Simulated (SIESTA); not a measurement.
**A self-consistent single point of AlN (F-43m, 2 atoms in the cell) with SIESTA**

Level of theory: LDA PW92, numerical atomic orbitals DZP, PseudoDojo LDA standard norm-conserving potentials (rewritten from UPF to PSML) run with SIESTA 5.4.2.

Input as run:

```
# files in the folder: Al.psml N.psml (PseudoDojo LDA standard)
SystemName  AlN
SystemLabel aln

NumberOfAtoms                2
NumberOfSpecies              2
%block ChemicalSpeciesLabel
  1 13 Al
  2 7 N
%endblock ChemicalSpeciesLabel
LatticeConstant              3.088635 Ang
%block LatticeVectors
     0.000000000    0.707106861    0.707106861
     0.707106861    0.000000000    0.707106861
     0.707106861    0.707106861    0.000000000
%endblock LatticeVectors
AtomicCoordinatesFormat      Fractional
%block AtomicCoordinatesAndAtomicSpecies
     0.000000000    0.000000000    0.000000000  1
     0.750000000    0.750000000    0.750000000  2
%endblock AtomicCoordinatesAndAtomicSpecies

XC.functional                LDA
XC.authors                   PW92
PAO.BasisSize                DZP
PAO.EnergyShift              0.01 Ry
MeshCutoff                   350 Ry
%block kgrid.MonkhorstPack
    7   0   0  0.0
    0   7   0  0.0
    0   0   7  0.0
%endblock kgrid.MonkhorstPack
OccupationFunction           FD
ElectronicTemperature        10 K

MaxSCFIterations             150
SCF.Mixer.Method             Pulay
SCF.Mixer.Weight             0.25
SCF.Mixer.History            6
SCF.DM.Tolerance             1.0E-05
Diag.ParallelOverK           true
WriteForces                  true
```

The program printed (abridged):

```
reinit: Reading from file input.fdf

reinit: System Name: AlN
reinit: System Label: aln

coor:   Atomic-coordinates input format  =     Fractional

siesta: Atomic coordinates (Bohr) and species
siesta:      0.00000   0.00000   0.00000  1        1
siesta:      6.19073   6.19073   6.19073  2        2

siesta: System type = bulk

initatomlists: Number of atoms, orbitals, and projectors:      2    26    26

siesta: ******************** Simulation parameters ****************************
redata: Spin configuration                          = none
redata: Time-Reversal Symmetry                      = T
redata: Number of Atomic Species                    =        2
redata: Mesh Cutoff                                 =   350.0000 Ry
redata: Net charge of the system                    =     0.0000 |e|
redata: Min. number of SCF Iter                     =        0
redata: Max. number of SCF Iter                     =      150
redata: SCF convergence failure will abort job
redata: SCF mix quantity                            = Hamiltonian
redata: Mix DM or H after convergence               =   F
redata: Recompute H after scf cycle                 =   F
redata: Mix DM in first SCF step                    =   T
redata: No kicks to SCF
redata: DM Mixing Weight for Kicks                  =     0.5000
redata: Require Harris convergence for SCF          =   F
redata: Harris energy tolerance for SCF             =     0.000100 eV
redata: Require DM convergence for SCF              =   T
redata: DM tolerance for SCF                        =     0.000010
redata: Require EDM convergence for SCF             =   F
redata: EDM tolerance for SCF                       =     0.001000 eV
redata: Require H convergence for SCF               =   T
redata: Hamiltonian tolerance for SCF               =     0.001000 eV
redata: Require (free) Energy convergence for SCF   =   F
redata: (free) Energy tolerance for SCF             =     0.000100 eV
redata: Using DFT-D3 dispersion                     =   F
redata: Using Saved Data (generic)                  =   F
redata: Method of Calculation                       = Diagonalization
redata: Electronic Temperature                      =    10.0000 K
redata: Number of TDED substeps                     =        3
redata: Dynamics option                             = Single-point calculation
redata: Save all siesta data in one NC              =   F
redata: ***********************************************************************

%block SCF.Mixers
  Pulay
%endblock SCF.Mixers

%block SCF.Mixer.Pulay
  # Mixing method
  method pulay
  variant stable

  # Mixing options
  weight 0.2500
  weight.linear 0.2500
  history 6
%endblock SCF.Mixer.Pulay

DM_history_depth set to one: no extrapolation allowed by default for geometry relaxation
Size of DM history Fstack: 1
Total number of electrons:     8.000000
Total ionic charge:     8.000000

* ProcessorY, Blocksize:    1  27

* Orbital distribution balance (max,min):    26    26

 Kpoints in:          196 . Kpoints trimmed:          172

siesta: k-grid: Number of k-points = 172
siesta: k-points from Monkhorst-Pack grid
siesta: k-cutoff (effective) =    10.810 Ang
siesta: k-point supercell and displacements
siesta: k-grid:     7     0     0      0.000
siesta: k-grid:     0     7     0      0.000
siesta: k-grid:     0     0     7      0.000

diag: Algorithm                                     = D&C
diag: Parallel over k                               =   F
diag: Use parallel 2D distribution                  =   F
diag: Parallel block-size                           = 27
diag: Parallel distribution                         =     1 x     1
diag: Used triangular part                          = Lower
diag: Absolute tolerance                            =  0.100E-15
diag: Orthogonalization factor                      =  0.100E-05
diag: Memory factor                                 =  1.0000

superc: Internal auxiliary supercell:     7 x     7 x     7  =     343
superc: Number of atoms, orbitals, and projectors:    686   8918   8918

                        Single-point calculation

superc: Internal auxiliary supercell:     7 x     7 x     7  =     343
superc: Number of atoms, orbitals, and projectors:    686   8918   8918

outcell: Unit cell vectors (Ang):
        0.000000    2.183995    2.183995
        2.183995    0.000000    2.183995
        2.183995    2.183995    0.000000

outcell: Cell vector modules (Ang)   :    3.088635    3.088635    3.088635
outcell: Cell angles (23,13,12) (deg):     60.0000     60.0000     60.0000
outcell: Cell volume (Ang**3)        :     20.8346
new_DM -- step:     1
Initializing Density Matrix...

Attempting to read DM from file... Failed...
DM filled with atomic data:

InitMesh: MESH = 30 x 30 x 30 = 27000
InitMesh: Mesh cutoff (required, used) =   350.000   391.113 Ry

stepf: Fermi-Dirac step function

        iscf     Eharris(eV)        E_KS(eV)     FreeEng(eV)     dDmax    Ef(eV) dHmax(eV)
   scf:    1     -340.209583     -347.023980     -347.023980  1.590350 -6.442006  7.584527
   scf:    2     -350.027746     -348.814911     -348.814911  0.069360 -5.594669  2.502421
   scf:    3     -349.098579     -349.027582     -349.027582  0.034491 -5.193151  0.078289
   scf:    4     -349.028700     -349.028277     -349.028277  0.018549 -5.170675  0.048464
   scf:    5     -349.028393     -349.028355     -349.028355  0.002029 -5.160377  0.001525
   scf:    6     -349.028356     -349.028356     -349.028356  0.000123 -5.161087  0.000522
   scf:    7     -349.028356     -349.028356     -349.028356  0.000009 -5.160989  0.000096

SCF Convergence by DM+H criterion
max |DM_out - DM_in|         :     0.0000088628
max |H_out - H_in|      (eV) :     0.0000957641
SCF cycle converged after 7 iterations

Using DM_out to compute the final energy and forces

siesta: E_KS(eV) =             -349.0284

siesta: E_KS - E_eggbox =      -349.0284

siesta: Atomic forces (eV/Ang):
     1   -0.000000   -0.000000    0.000000
     2    0.000000    0.000000   -0.000000
   Tot   -0.000000   -0.000000   -0.000000
   Max    0.000000
   Res    0.000000    sqrt( Sum f_i^2 / 3N )
   Max    0.000000    constrained

Stress tensor Voigt[x,y,z,yz,xz,xy] (kbar):       28.60       28.60       28.60        0.00        0.00        0.00
(Free)E + p*V (eV/cell)     -349.4003
Target enthalpy (eV/cell)     -349.0284

siesta: Program's energy decomposition (eV):
siesta: Ebs     =      -103.317363
siesta: Eions   =       648.699392
siesta: Ena     =       211.906488
siesta: Ekin    =       222.594803
siesta: Enl     =       -18.147366
siesta: Eso     =         0.000000
siesta: Edftu   =         0.000000
siesta: DEna    =        -2.018971
siesta: DUscf   =         0.828869
siesta: DUext   =         0.000000
siesta: Ex      =      -101.507007
siesta: Ec      =       -13.985780
siesta: Exc     =      -115.492787
siesta: Eharris =      -349.028356
siesta: Etot    =      -349.028356
siesta: FreeEng =      -349.028356

siesta: Stress tensor (static) (eV/Ang**3):
siesta:     0.017853    0.000000    0.000000
siesta:     0.000000    0.017853    0.000000
siesta:     0.000000    0.000000    0.017853

siesta: Cell volume =         20.834588 Ang**3

siesta: Pressure (static):
siesta:                Solid            Molecule  Units
siesta:          -0.00019444         -0.00019444  Ry/Bohr**3
siesta:          -0.01785279         -0.01785279  eV/Ang**3
siesta:         -28.60332671        -28.60332671  kBar
```

The run converged in 7 iterations.

The starting cell comes from a database of computed structures (which also holds hypothetical and non-ambient phases and stackings), without a prior relaxation at this level. Values carry the incompleteness of an atom-centred basis.
